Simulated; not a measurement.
```xyz
24
Lattice="18.5000 0.0000 0.0000 0.0000 19.5000 0.0000 0.0000 0.0000 6.8559" Properties=species:S:1:pos:R:3 pbc="T T T"
Cd     6.6321     8.2385     0.0042
Se     7.2624     8.6024     2.6235
Cd     6.6321    11.2615     3.4321
Se     7.2624    10.8976     6.0515
Cd     9.2500     6.7269     3.4321
Se     9.2500     7.4547     6.0515
Cd     9.2500    12.7731     0.0041
Se     9.2500    12.0453     2.6235
Cd    11.8679     8.2385     0.0042
Se    11.2376     8.6024     2.6235
Cd    11.8679    11.2615     3.4321
Se    11.2376    10.8976     6.0515
H      5.3136     7.4775     6.0928
H      6.0873     7.9240     3.2152
H      5.3136    12.0225     2.6648
H      6.0873    11.5760     6.6432
H      9.2500     5.2046     2.6647
H      9.2500     6.0980     6.6433
H      9.2500    14.2954     6.0927
H      9.2500    13.4020     3.2153
H     13.1864     7.4775     6.0928
H     12.4127     7.9240     3.2152
H     13.1864    12.0225     2.6648
H     12.4127    11.5760     6.6432
```

Level of theory: PBE (plane waves to 420 eV, PAW). Mesh 1×1×6. No spin polarisation. Isolated but for its images some 11 Å away. An idealised model, cut from the bulk lattice. Symmetry and one short period hold its shape; lower forms weren't sought. Values not marked SOC lack spin–orbit coupling.

**Question.** Tabulate the two highest filled and two lowest empty levels along the axis, from the valence top.

**Answer.** 
```csv
k (2π/c),v2 (eV),v1 (eV),c1 (eV),c2 (eV)
0.000,0.00,0.00,3.46,4.08
0.042,0.00,0.00,3.45,4.08
0.083,-0.01,-0.01,3.44,4.10
0.125,-0.02,-0.02,3.44,4.12
0.167,-0.03,-0.03,3.43,4.15
0.208,-0.04,-0.04,3.44,4.14
0.250,-0.06,-0.06,3.46,4.06
0.292,-0.08,-0.08,3.50,3.99
0.333,-0.10,-0.10,3.57,3.95
0.375,-0.14,-0.14,3.65,3.94
0.417,-0.18,-0.18,3.74,3.95
0.458,-0.22,-0.22,3.85,4.00
0.500,-0.26,-0.26,3.96,3.96
```
